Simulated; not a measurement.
Functionals compared on monolayer 1H WS2, in the program (plane waves, PAW). The structure was relaxed with PBE; the other rows are single points on it. Cutoff 420 eV (500 eV for r2SCAN). HSE06 used the coarser mesh 6x6x1.

Set-up: 3 atoms; mesh 12x12x1; 0.025 eV smearing; dipole correction on; all atoms relaxed; start symmetry kept, larger cells not searched; no spin, no spin-orbit, no U. These notes are the PBE run's.

```csv
functional,gap of the slab on its k-mesh (eV),highest filled level below the top vacuum level (eV),rough cost of the single point
PBE,1.81,5.72,–
LDA,___,___,around 9 core-seconds (rough)
PBEsol,1.80,5.77,very roughly 9 core-seconds
r2SCAN,1.93,5.93,about 19 core-seconds (a rough figure)
```

Question: Some entries are withheld; supply them.

Answer: 
- LDA, gap of the slab on its k-mesh (eV): 1.79
- LDA, highest filled level below the top vacuum level (eV): 5.98

The program is a first-principles code.
